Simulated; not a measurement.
A computed series for HfO2: alloy series

Start from HfO₂ (space group P4_2/nmc, No. 137; a = 3.567 Å, c = 5.166 Å).

The other end (x = 1) is ZrO₂ (space group P4_2/nmc, No. 137): 11.09 Å³/atom, gap 4.00 eV; this end may not be an ambient phase.

Zr replaces a fraction x of Hf; each row is one arrangement (x, atoms in the cell, starting space group or random), fully relaxed.

Computed with PBEsol, without spin-orbit coupling.

Notes on the quantities. gap character: in this cell's own zone, which can be folded.

```tsv
change	band gap	density	gap character
base	4.57 eV	10.63 g/cm³	–
x(Zr) = 0.25, 12 atoms, Amm2	4.36 eV	9.50 g/cm³	indirect, Z → Γ
x(Zr) = 0.25, 12 atoms, P-4m2	4.32 eV	9.50 g/cm³	indirect, M → Γ
x(Zr) = 0.25, 12 atoms, I-42m	4.39 eV	9.50 g/cm³	direct at Γ
x(Zr) = 0.5, 12 atoms, P2_1/m	4.24 eV	8.38 g/cm³	indirect, C₂ → Γ
x(Zr) = 0.5, 6 atoms, P-4m2	?	8.38 g/cm³	?
x(Zr) = 0.5, 12 atoms, Pmmn	4.17 eV	8.38 g/cm³	direct at Γ
x(Zr) = 0.75, 12 atoms, Pmm2	4.11 eV	7.26 g/cm³	indirect, k = (0.222, 0.400, 0) in the run's primitive reciprocal basis → Γ
x(Zr) = 0.75, 12 atoms, I-42m	4.11 eV	7.26 g/cm³	indirect, S₀–Γ (33 % along) → Γ
x(Zr) = 0.75, 12 atoms, P-42m	4.11 eV	7.26 g/cm³	indirect, k = (0, 0.429, 0) in the run's primitive reciprocal basis → Γ
```

**Question.** What belongs in the blanks?

**Answer.** 
- x(Zr) = 0.5, 6 atoms, P-4m2, band gap: 4.22 eV
- x(Zr) = 0.5, 6 atoms, P-4m2, gap character: indirect, A → Γ

These are small ordered cells, not random alloys; other orderings at the same x differ. Spin-orbit coupling, missing from the scalar runs, can matter with Hf. Stability against distortions was not tested. This is not the structure that HfO2 has at room temperature and ambient pressure. This is not the structure that ZrO2 has at room temperature and ambient pressure. Labels are those of the standard path for the cell's own space group.
